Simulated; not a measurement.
NiSe (R3m, No. 160, 6 atoms in the cell; start mp-15651; a measured phase of this formula has another space group), treated with r²SCAN (PAW).

Settings: plane-wave cutoff 560 eV, 18×18×18 k mesh, Fermi–Dirac smearing 0.05 eV, no spin polarisation, scalar-relativistic PAW data made under PBE.

Cell (relaxed at this level):

```cif
data_Ni3Se3
_chemical_formula_sum 'Ni3 Se3'
_space_group_name_H-M_alt 'P 1'
_space_group_IT_number 1
_cell_length_a 5.84866
_cell_length_b 5.84866
_cell_length_c 5.84866
_cell_angle_alpha 116.509
_cell_angle_beta 116.509
_cell_angle_gamma 116.509
loop_
_space_group_symop_operation_xyz
  'x, y, z'
loop_
_atom_site_label
_atom_site_type_symbol
_atom_site_fract_x
_atom_site_fract_y
_atom_site_fract_z
_atom_site_occupancy
Ni1 Ni 0.73756 0.99272 0.99272 1
Ni2 Ni 0.99272 0.73756 0.99272 1
Ni3 Ni 0.99272 0.99272 0.73756 1
Se1 Se 0.61423 0.27539 0.27539 1
Se2 Se 0.27539 0.61423 0.27539 1
Se3 Se 0.27539 0.27539 0.61423 1
```

Task: Predict the bulk modulus B0.

Result: 
bulk modulus B0: 111 GPa

Note: the run has no spin polarisation, so it can have missed a magnetic state; the bulk modulus is −V dP/dV from two relaxed cells at ±2 % in volume; the relaxation could not lower the start's symmetry, so the cell can be a saddle point above a distorted one.

It cost roughly 40 core-minutes of CPU time.

A start named mp-… is a Materials Project structure, which need not be a measured phase.

The program is an electronic-structure code.
